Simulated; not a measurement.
# silicon (0 0 1) on wurtzite AlN (0 0 1) (film strained to the substrate, started from cuts of the bulks and a machine-learned relaxation; metallic at this level, with no gap by band count; slabs Al30N30 and Si36, which can lie off the formulas)

A periodic stack without vacuum, silicon (0 0 1) on wurtzite AlN (0 0 1) (film strained to the substrate, started from cuts of the bulks and a machine-learned relaxation; metallic at this level, with no gap by band count; slabs Al30N30 and Si36, which can lie off the formulas): substrate slab Al30N30, film Si36, surface cells [[-2, 1], [-1, -2]] and [[1, 2], [-2, -1]], film strained by -4.6 and -0.9 %, outermost planes Al/N and Si/Si as cut, which need not be the usual terminations and can put a slab off its formula.

The start was prepared with a machine-learned potential, and the result is one local minimum, with the in-plane cell held and forces under 0.04 eV/Å; the film can end far from its bulk form.

Computed with PBE (plane waves to 420 eV, PAW). No spin–orbit coupling; PBE gaps are too small against experiment. Its k-point mesh 3×5×1, Fermi–Dirac width 0.05 eV.

- interface area: 42.4 Å²
- period: 32.35 Å
- heights between the nearest atoms of the two slabs at the two interfaces: 0.40 and 1.42 Å
- N–Si contacts across the interfaces within 1.22 times the sum of covalent radii: 12, mean 1.83 Å
- Al–Si contacts across the interfaces within 1.22 times the sum of covalent radii: 10, mean 2.56 Å
- two interfaces: unlike, so that offsets are their mean
- spin-polarised check at this geometry: falls back to no moment

```xyz
96
Lattice="8.2814 0.0006 -0.1168 -1.7744 5.1227 0.1059 -0.3306 -1.0807 32.3406" Properties=species:S:1:pos:R:3 pbc="T T T"
Al     2.3851     3.5430     0.9938
Al     4.1858     1.3954     0.7602
Al    -0.2731     1.7537     0.7901
Al    -0.0015     4.9281     1.0169
Al     5.2115     4.0912     0.8008
Al     4.1193     2.7926     3.3581
Al     6.4722     0.7455     3.2012
Al     1.1635     1.7575     3.4012
Al     1.7471     4.8527     3.4657
Al    -1.2061     3.7804     3.4288
N      2.3314     3.1508     2.8855
N      4.6578     1.1005     2.6718
N     -0.5852     2.0973     2.7207
N     -0.0346     5.1739     2.9318
N      5.3008     4.1549     2.7425
N      4.1521     2.7534     5.2732
N      6.5054     0.7094     5.1458
N      1.1783     1.7292     5.3082
N      1.7855     4.8152     5.3641
N     -1.1826     3.7615     5.3477
Al     2.3791     3.0875     5.8888
Al     4.7560     1.0420     5.8303
Al    -0.5878     2.0501     5.9137
Al     0.0088     5.1313     5.9506
Al     5.3335     4.1188     5.8488
Al     4.1827     2.7021     8.3587
Al     6.5546     0.6554     8.3119
Al     1.2352     1.6802     8.3907
Al     1.8202     4.7537     8.4385
Al    -1.1324     3.7312     8.4393
N      2.4033     3.0577     7.8034
N      4.7782     1.0049     7.7438
N     -0.5550     2.0238     7.8281
N      1.8149    -0.0172     7.7583
N      5.3599     4.0859     7.7707
N      4.2019     2.6622    10.2695
N      6.5866     0.6214    10.2312
N      1.2687     1.6574    10.3089
N      1.8400     4.7272    10.3651
N     -1.0986     3.7028    10.3421
Al     2.4504     3.0181    10.9302
Al     4.8125     0.9565    10.8521
Al    -0.4954     1.9983    10.9116
Al     1.8406    -0.0617    10.8811
Al     5.4161     3.9992    10.8366
Al     4.2771     2.6288    13.4065
Al     6.6952     0.5262    13.1938
Al     1.2922     1.6593    13.4397
Al     1.8698     4.7463    13.5010
Al    -1.0788     3.6324    13.4971
N      2.4800     3.0186    12.8679
N      4.8705     0.9236    12.7786
N     -0.4614     1.9851    12.8156
N      1.8347    -0.0723    12.8162
N      5.4534     3.9240    12.7163
N      4.3175     2.6753    15.3289
N      7.3252     0.2027    14.8985
N      1.3595     2.0853    15.4646
N      3.2798    -0.0379    15.2482
N     -0.9798     3.1542    15.6035
Si     0.8199     3.7217    16.1455
Si     7.4337     0.0421    17.7612
Si     3.2447     1.1630    18.3637
Si    -0.3516     1.4557    16.0113
Si     5.5356     3.8046    15.9228
Si     3.1175     1.5596    16.0071
Si     4.7525    -0.9868    20.2030
Si     1.7453     0.9780    20.3607
Si     6.4557     2.4924    20.4099
Si     1.1892     3.9098    18.4736
Si     0.8256    -0.8383    19.2548
Si     5.5546     0.8556    19.0025
Si     0.7046     3.3780    23.2660
Si    -0.8502    -0.0704    23.0888
Si     4.0930     1.6471    23.1924
Si    -0.0153     1.7344    21.7839
Si     4.7346     3.3288    21.7245
Si     3.2943    -0.0388    21.7863
Si     5.0089    -0.9423    25.8708
Si     1.6279     0.7522    25.9543
Si    -1.6857     2.4466    26.0436
Si     2.4152     2.4786    24.5927
Si     0.7918    -0.9321    24.5449
Si     5.8251     0.7763    24.4838
Si     0.8162     3.2758    28.8685
Si    -0.7431    -0.1734    28.7261
Si     4.1117     1.5730    28.7033
Si     0.0207     1.6007    27.4179
Si     4.9150     3.2776    27.3218
Si     3.3246    -0.1341    27.3115
Si     5.1553    -0.9248    31.4851
Si     1.6352     0.6715    31.6768
Si    -1.7078     2.2773    31.6475
Si     2.5217     2.4136    30.2452
Si     0.8905    -1.0550    30.1916
Si     5.8611     0.6891    29.9503
```
